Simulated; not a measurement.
Functionals compared on N on the 1x1 (111) surface of ScAl3 (cut with top plane 3 Al + Sc), one in a 1x1 cell, started at the site 'bridge Al-Al (span 2.9 Å)', in the program (plane waves, PAW). The structure was relaxed with PBE; the other rows are single points on it, each with its references at the same level. Cutoff 420 eV (500 eV for r2SCAN).

Host crystal: ScAl3, a metal or without a clear band gap (PBE).

Slab: 17 atoms, 7.4 Å thick at the start under the adsorbate (thin: gaps and levels are the slab's own); k 6x6x1, smearing 0.1 eV, dipole-corrected; 8 atoms held, the rest relaxed; symmetry of the start imposed; no spin, no spin-orbit, no U, no dispersion correction. At the end it is bonded to 2 Al + Sc. In PBE this state lies 0.05 eV over the lowest of the starts that converged ('hollow Al-Al-Sc over Al at depth 2.5 Å'). These notes are the PBE run's. Adsorption energies are against ½ N2(g). A negative adsorption energy means that the adsorbate is more stable on the surface than in its reference.

```
functional  adsorption energy (eV)  work function of the top face (eV)  change of the work function (eV)          rough cost of the single point
----------  ----------------------  ----------------------------------  --------------------------------  --------------------------------------
PBE                          -1.01                                4.78                              0.54                                       –
RPBE                         -0.76                                4.68                              0.52                 roughly 30 core-seconds
r2SCAN                       -1.23                                4.88                              0.55  about 70 core-seconds (a rough figure)
```

The program is an electronic-structure code.
